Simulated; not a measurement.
The reference is KNbO₃ (space group P4mm, No. 99; a = 3.9753 Å, c = 4.1075 Å).

Calculations: r2SCAN/PAW, no SOC.

Before the change:

| Property | Value |
|---|---|
| Gap character | indirect, A → Γ |
| Width of the top valence band | 1.43 eV |
| Shortest interatomic distance | 1.845 Å |

Perturbation: a hydrostatic pressure of 2.1 GPa.

**Question.** Estimate the effect on the mean gap deformation potential ΔEg/Δln V, gap character, width of the top valence band and shortest interatomic distance.

**Answer.** The mean gap deformation potential ΔEg/Δln V comes out as -0.9 eV; the gap character is still indirect, A → Γ; the width of the top valence band shrinks by 0.06 eV (1.43 eV → 1.37 eV); the shortest interatomic distance increases by 0.010 Å to 1.855 Å.

Load acts through the strain it causes; cell and atoms are relaxed under it. Stability against distortions was not tested. This is not the structure that KNbO3 has at room temperature and ambient pressure.
